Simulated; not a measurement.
Base system: SiO2 in the rutile structure (space group P4_2/mnm, No. 136).

```yaml
crystal:
  lattice:
    - [4.19450, 0.00000, 0.00000]
    - [0.00000, 4.19450, 0.00000]
    - [0.00000, 0.00000, 2.67848]
  atoms:
    - { symbol: Si, position: [0.00000, 0.00000, 0.00000] }
    - { symbol: Si, position: [0.50000, 0.50000, 0.50000] }
    - { symbol: O, position: [0.30606, 0.30606, 0.00000] }
    - { symbol: O, position: [0.80606, 0.19394, 0.50000] }
    - { symbol: O, position: [0.19394, 0.80606, 0.50000] }
    - { symbol: O, position: [0.69394, 0.69394, 0.00000] }
```

Level of theory: Kohn–Sham DFT with the PBEsol functional, run with PAW and 420 eV plane waves, no SOC.

One change was made to it. Results:

| quantity | base | after |
|---|---|---|
| lattice parameter a | 4.195 Å | 4.059 Å |
| electron mass | 0.37 mₑ along c, 0.47 mₑ across (at Γ) | 0.26 mₑ along c, 0.85 mₑ across (at Γ) |
| valence-band top at Γ (three highest levels, from the VBM) | 0.00, -0.88, -0.88 eV | 0.00, -0.95, -0.95 eV |

Problem. Which change produced these results?
A. pressure 30 GPa
B. pressure 0.9 GPa
C. pressure −1 GPa

Solution. A, pressure 30 GPa. For comparison, the electron mass in the other runs: pressure −1 GPa gives 0.38 mₑ along c, 0.47 mₑ across (at Γ); pressure 0.9 GPa gives 0.37 mₑ along c, 0.48 mₑ across (at Γ).

The levels and masses belong to the bands next to the band gap. Load acts through the strain it causes; cell and atoms are relaxed under it. Masses are band curvatures over ±0.01 Å⁻¹ around the edge. Whether these cells are dynamically stable was not tested. Competing high-pressure phases were not computed.
